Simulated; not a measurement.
Starting structure for a constructed model of the (100) surface of fcc Al, a layer of Ru in place of the second plane (bottom of the slab: a bare face, its two planes held).

```
CELL_PARAMETERS angstrom
      2.85810     0.00000     0.00000
      0.00000     2.85810     0.00000
      0.00000     0.00000    26.50000
ATOMIC_POSITIONS crystal
  Al 0.50000 0.50000 0.30368
  Al 0.00000 0.00000 0.37994
  Al 0.50000 0.50000 0.45621
  Al 0.00000 0.00000 0.53247
  Ru 0.50000 0.50000 0.61440
  Al 0.00000 0.00000 0.69632
```

Calculation: PBE (plane waves to 420 eV, PAW).

Model: 6-atom slab, 10.4 Å thick at the start (thin: gaps and levels are the slab's own), 13x13x1 mesh, Fermi-Dirac 0.1 eV, dipole correction, 2 atoms held, the rest relaxed; held to the start's symmetry, so lower structures may exist; no spin, no spin-orbit, no U. Held atoms (counted from 1): 1, 2.

### Question
Which atoms move most when this structure relaxes, how far, and what energy is gained?

### Answer
the energy falls by 1.46 eV. It is one candidate, not shown to be the stable structure of the face. Moves over a fifth of the largest (Å, atoms counted from 1):

```json
[
 {"atom": "Al6", "Δx": "0.00", "Δy": "0.00", "Δz": "-1.06"},
 {"atom": "Ru5", "Δx": "0.00", "Δy": "0.00", "Δz": "-0.34"},
 {"atom": "Al4", "Δx": "0.00", "Δy": "0.00", "Δz": "0.24"}
]
```

Path of the relaxation:

| step | E − E_final (eV) | largest force component (eV/Å) |
|---|---|---|
| 1 | 1.464 | 1.765 |
| 2 | 0.860 | 1.449 |
| 3 | 0.426 | 1.230 |
| 4 | 0.142 | 0.747 |
| 5 | 0.035 | 0.137 |
| 6 | 0.003 | 0.034 |
| 7 | 0.000 | 0.015 |
| 8 | 0.000 | 0.001 |
